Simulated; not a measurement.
## Cu₂ZnSnSe₄ (I-4, No. 82, 8 atoms in the cell; start mp-1078918; kesterite structure): band gap by level of theory

No measured value is used here.

Question: Put these levels in order of the band gap that they give for Cu₂ZnSnSe₄ (I-4, No. 82, 8 atoms in the cell; start mp-1078918; kesterite structure), smallest first: HSE06, PBE0, r²SCAN0.

Answer: HSE06 (0.74 eV), PBE0 (1.32 eV), r²SCAN0 (1.53 eV)

Computed values are for a static lattice. Spin–orbit coupling is included only where a level's name says +SOC; with heavier elements it mostly lowers gaps and can invert bands.  Values are at the PBEsol cell. Cutoffs differ between the levels. The program's density-functional and Hartree–Fock values are scalar-relativistic unless marked +SOC, with PAW data made under PBE.

A start named mp-… is a Materials Project structure, which need not be a measured phase.
